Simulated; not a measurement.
## MoTe2, response to strain

The parent structure is MoTe2 in the 2H-MoS2 type structure (space group P6_3/mmc, No. 194; a = 3.497 Å, c = 13.697 Å; layered, stacked along the Cartesian z axis). Axes: x lies along a and z along c of the hexagonal cell.

Strains are applied to the cell and any free atomic positions relax.

Levels (PAW, earlier PAW set): PBE-D3(BJ) (420 eV, no spin-orbit coupling); r2SCAN+rVV10 (500 eV, no spin-orbit coupling).

The base cell above is that of PBE-D3(BJ); each level relaxes its own structures.

Notes on the quantities. energy relative to the base: free energy F.

```tsv
case	energy relative to the base, PBE-D3(BJ)	energy relative to the base, r2SCAN+rVV10
isotropic strain −2.54 %	+25 meV/atom	+23 meV/atom
isotropic strain −1.26 %	+5.8 meV/atom	?
isotropic strain −0.62 %	+1.4 meV/atom	+1.3 meV/atom
tensor shear ε_yz = −0.45 %	+0.2 meV/atom	+0.1 meV/atom
strain tensor (xx, yy, zz, yz, xz, xy) = (+0.70, −1.58, +0.75, −2.79, −0.73, +1.43) %	+13 meV/atom	?
strain tensor (xx, yy, zz, yz, xz, xy) = (−1.97, −1.27, +0.41, +0.44, −1.74, −0.23) %	+10 meV/atom	+9.1 meV/atom
strain tensor (xx, yy, zz, yz, xz, xy) = (−1.35, −0.07, +0.17, +0.32, −0.11, −0.92) %	+3.4 meV/atom	?
```

Question: Complete the table.

Answer: 
- isotropic strain −1.26 %, energy relative to the base, r2SCAN+rVV10: +5.5 meV/atom
- strain tensor (xx, yy, zz, yz, xz, xy) = (+0.70, −1.58, +0.75, −2.79, −0.73, +1.43) %, energy relative to the base, r2SCAN+rVV10: +10 meV/atom
- strain tensor (xx, yy, zz, yz, xz, xy) = (−1.35, −0.07, +0.17, +0.32, −0.11, −0.92) %, energy relative to the base, r2SCAN+rVV10: +3.4 meV/atom

The two levels differ by at most about 2.6 meV/atom. They put the cases in the same order.

Stability against distortions was not tested. The D3 term's C6 switches between coordination references near this geometry, which can add small steps to energies.
